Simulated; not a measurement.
(BaHfO3)2/(KNbO3)5 cubic perovskite (001) superlattice on KTaO3 (KNbO3 held in this type, which need not be the stable form; untilted, as the cell's symmetry holds it, where a distortion can lie lower; ending in P4mm with a mean c/a of 1.03, so no longer cubic)

A (001) superlattice of 2 unit cells of BaHfO3 and 5 of KNbO3 (both in the cubic perovskite type), in-plane lattice that of KTaO3; the cell holds Ba2O21Hf2K5Nb5 (KNbO3 held in this type, which need not be the stable form; untilted, as the cell's symmetry holds it, where a distortion can lie lower; ending in P4mm with a mean c/a of 1.03, so no longer cubic).

The numbers are results of PBE (plane waves to 420 eV, PAW), not measurements. Spin–orbit coupling is left out; the runs are not spin-polarised. Its k-point mesh 9×9×2, Fermi–Dirac width 0.05 eV.

The period is 29.14 Å and the in-plane lattice vector is 4.025 Å. The strain of bulk BaHfO3 held on this lattice, in plane and along the normal comes out as -4.32 %, then +2.53 %.

```
CELL_PARAMETERS angstrom
      4.02460     0.00000     0.00000
      0.00000     4.02460     0.00000
      0.00000     0.00000    29.14231
ATOMIC_POSITIONS crystal
  Ba 0.00000 0.00000 0.00159
  O  0.50000 0.50000 0.99857
  Hf 0.50000 0.50000 0.07535
  O  0.50000 0.00000 0.07242
  O  0.00000 0.50000 0.07242
  Ba 0.00000 0.00000 0.14997
  O  0.50000 0.50000 0.14755
  Hf 0.50000 0.50000 0.22193
  O  0.50000 0.00000 0.21933
  O  0.00000 0.50000 0.21933
  K  0.00000 0.00000 0.29224
  O  0.50000 0.50000 0.29796
  Nb 0.50000 0.50000 0.36225
  O  0.50000 0.00000 0.36719
  O  0.00000 0.50000 0.36719
  K  0.00000 0.00000 0.43502
  O  0.50000 0.50000 0.43883
  Nb 0.50000 0.50000 0.50311
  O  0.50000 0.00000 0.50813
  O  0.00000 0.50000 0.50813
  K  0.00000 0.00000 0.57598
  O  0.50000 0.50000 0.57972
  Nb 0.50000 0.50000 0.64400
  O  0.50000 0.00000 0.64901
  O  0.00000 0.50000 0.64901
  K  0.00000 0.00000 0.71675
  O  0.50000 0.50000 0.72061
  Nb 0.50000 0.50000 0.78495
  O  0.50000 0.00000 0.78986
  O  0.00000 0.50000 0.78986
  K  0.00000 0.00000 0.85649
  O  0.50000 0.50000 0.86146
  Nb 0.50000 0.50000 0.92654
  O  0.50000 0.00000 0.93085
  O  0.00000 0.50000 0.93085
```
